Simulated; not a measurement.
Antifluorite K2O, treated with PBE0-D3(BJ) (plane waves, PAW).

Settings: plane-wave cutoff 460 eV, 8×8×8 k mesh, Fermi–Dirac smearing 0.01 eV, scalar-relativistic PAW data made under PBE.

Cell (relaxed at this level):

```
CELL_PARAMETERS angstrom
      0.00000     3.13493     3.13493
      3.13493     0.00000     3.13493
      3.13493     3.13493     0.00000
ATOMIC_POSITIONS crystal
  K  0.25000 0.25000 0.25000
  K  0.75000 0.75000 0.75000
  O  0.00000 0.00000 0.00000
```

Problem. Predict the bulk modulus B0, band gap, smallest direct gap on the k points sampled and pressure derivative B′ of the bulk modulus.

Solution. 
bulk modulus B0: 35.7 GPa
band gap: 4.06 eV (on the SCF k mesh) (indirect)
smallest direct gap on the k points sampled: 4.65 eV
pressure derivative B′ of the bulk modulus: 4.4

Computed values are for the static lattice.

Cost on a shared machine: around 18 core-minutes (rough).
